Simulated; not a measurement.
Consider Ti-vacancy pair (Ti on one host Cu site, one Cu site vacant) in fcc Cu, neutral cell. These are PBE, PAW (plane waves to 420 eV) values and carry that method's errors.

32-site cell at the relaxed PBE lattice, a 3×3×3 k-point mesh shifted by half a step, smearing 0.10 eV, spin-restricted, no finite-size correction. Energies are static. Forms of the defect that were not tried may lie lower. The start lies 0.080 eV above the lowest site run (PBE).

Barriers: single points on a 5×5×5 k-point mesh shifted by half a step at the bands' geometries.

The step: one Cu atom jumps into the vacancy from a nearby Cu site (Ti-vacancy distance between ideal sites 2.57 → 5.13 Å). Atoms about the jump, Cartesian Å from the middle of the jump, before and after:

```csv
atom,x0,y0,z0,x1,y1,z1
Cu1,0.00,0.87,0.87,0.00,-0.87,-0.87
Cu2,-1.79,0.87,-0.92,-1.81,0.90,-0.89
Cu3,1.79,-0.92,0.87,1.81,-0.89,0.90
Cu4,1.79,0.87,-0.92,1.81,0.90,-0.89
Cu5,-1.79,-0.92,0.87,-1.81,-0.89,0.90
Cu6,0.00,0.84,-2.71,0.00,0.90,-2.73
Cu7,0.00,-2.70,0.84,0.00,-2.73,0.90
Cu8,0.00,2.70,-0.90,0.00,2.67,-0.87
Cu9,0.00,-0.90,2.70,0.00,-0.87,2.66
Cu10,1.81,2.70,0.89,1.81,2.69,0.90
Cu11,-1.81,2.70,0.89,-1.81,2.69,0.90
Cu12,1.81,0.90,2.70,1.81,0.90,2.68
Cu13,-1.81,0.90,2.70,-1.81,0.90,2.68
Cu14,1.87,-2.73,-0.89,1.83,-2.73,-0.89
Cu15,-1.87,-2.73,-0.89,-1.83,-2.73,-0.89
Cu16,1.87,-0.89,-2.73,1.83,-0.89,-2.73
Cu17,-1.87,-0.89,-2.74,-1.83,-0.89,-2.73
Ti18,0.00,-2.61,-2.61,0.00,-2.73,-2.73
Cu19,0.00,2.73,2.72,0.00,2.67,2.67
Cu20,3.63,-0.90,-0.90,3.63,-0.90,-0.90
Cu21,3.63,0.89,0.89,3.63,0.90,0.90
```

Task: Where do these atoms stand at the saddle point, and how high is it?

Result: 
| atom | x | y | z |
|---|---|---|---|
| Cu1 | 0.00 | 0.00 | -0.01 |
| Cu2 | -1.96 | 0.92 | -0.95 |
| Cu3 | 1.95 | -0.95 | 0.92 |
| Cu4 | 1.95 | 0.93 | -0.96 |
| Cu5 | -1.96 | -0.95 | 0.92 |
| Cu6 | 0.00 | 0.81 | -2.66 |
| Cu7 | 0.00 | -2.65 | 0.81 |
| Cu8 | 0.00 | 2.63 | -0.88 |
| Cu9 | 0.00 | -0.88 | 2.63 |
| Cu10 | 1.76 | 2.68 | 0.89 |
| Cu11 | -1.77 | 2.68 | 0.89 |
| Cu12 | 1.76 | 0.90 | 2.68 |
| Cu13 | -1.77 | 0.90 | 2.68 |
| Cu14 | 1.85 | -2.73 | -0.89 |
| Cu15 | -1.85 | -2.73 | -0.89 |
| Cu16 | 1.85 | -0.88 | -2.74 |
| Cu17 | -1.86 | -0.88 | -2.74 |
| Ti18 | 0.00 | -2.62 | -2.63 |
| Cu19 | 0.00 | 2.72 | 2.71 |
| Cu20 | 3.63 | -0.94 | -0.94 |
| Cu21 | 3.63 | 0.93 | 0.93 |
It lies 0.72 eV above the start and 0.79 eV above the end. The saddle point's order was not checked, and it lies on a symmetry element of the cell, where a band can be held.
